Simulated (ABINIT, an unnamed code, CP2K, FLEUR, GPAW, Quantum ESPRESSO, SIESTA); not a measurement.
Code comparison for Cu₃N (Pm-3m, 4 atoms in the cell)

Self-consistent single point, at a second geometry (lattice scaled by 0.98). First geometry:

```xyz
4
Lattice="3.8361 0.0000 0.0000 0.0000 3.8361 0.0000 0.0000 0.0000 3.8361" Properties=species:S:1:pos:R:3 pbc="T T T"
Cu     0.0000     0.0000     1.9180
Cu     1.9180     0.0000     0.0000
Cu     0.0000     1.9180     0.0000
N      0.0000     0.0000     0.0000
```

Shared settings, as the unnamed code writes them: kpoints.mp_grid.grid = 7 7 7; scf.occupations.method = gaussian; scf.occupations.width = 0.02 Ry. Potentials and cutoffs stand in the table.

```
code                                                                                                                                model  ΔF from the first geometry (meV/atom)  pressure (GPa)  gap on the mesh (eV)           cutoff
----------------  -----------------------------------------------------------------------------------------------------------------------  -------------------------------------  --------------  --------------------  ---------------
Quantum ESPRESSO                                                                         PBE, SSSP 1.1.2 precision (PBE) pseudopotentials                                   18.0            5.57                 0.945            75 Ry
ABINIT                                                                                                        PBE, PAW (JTH v2.0 PBE PAW)                                   15.8            6.83                 0.908           816 eV
FLEUR                                                                        PBE, all-electron FLAPW (FLEUR), scalar-relativistic valence                                   17.5               –                 0.917  Kmax 4.7 1/bohr
CP2K                                                              PBE, GPW, DZVP-MOLOPT-SR-GTH basis, GTH-PBE potentials (GTH_POTENTIALS)                                   28.2            9.80                 1.013      grid 600 Ry
GPAW                                                                                         PBE, GPAW PAW datasets PBE (gpaw-data 1.0.1)                                   27.3               –                 0.923           900 eV
unnamed                                                                                                                    PBE, PAW files                                   15.0            6.80                     –          default
SIESTA            GGA PBE, numerical atomic orbitals TZP, PseudoDojo PBE standard norm-conserving potentials (rewritten from UPF to PSML)                                   15.3            7.25                 1.006      grid 350 Ry
```

For Quantum ESPRESSO (by 1.8 GPa) the energy change implies a higher mean pressure, against the two pressures, than for the other programs: a sign of finite-basis (Pulay) stress.

A dash marks a value that a program does not give, or that is left out as unsure.

No gap is tabulated for the unnamed code: it is not read from that output, or partly filled or unconverged empty levels leave it unsure.

Gaps are read on the mesh.

On the unnamed code's run: spin polarisation is off.

The spread over the programs that give each value: ΔF from the first geometry within 13.2 meV/atom; pressure within 4.23 GPa; gap on the mesh within 0.105 eV.

CP2K and SIESTA use small atom-centred bases, whose incompleteness enters pressures, forces and empty levels differently from a plane-wave cutoff. FLEUR treats all electrons, but the usual bases taken here (sphere radii, linearisation, local orbitals, empty states) were not tested for convergence, so the values are no reference for the others. The unnamed code's pressure is given at a fixed set of plane waves, as the other plane-wave codes print theirs; with its correction for the finite basis it is 7.02 GPa (the shift of 0.22 GPa shows how far the cutoff is from converged). The pressure of GPAW is left out: its cutoff lies under the one at which its stress was checked. In the pressure, Quantum ESPRESSO (by 1.24) and CP2K (by 3.00) lie more than 1 GPa from the median of the plane-wave programs.

The starting cell comes from a database of computed structures (which also holds hypothetical and non-ambient phases and stackings), without a prior relaxation at this level. Its lattice was rescaled by a random factor within 2.5 % of one. For this run, on top of that: lattice scaled by 0.98.

Left out of this page: Elk (failed or unconverged).

Keys are those of the unnamed code.
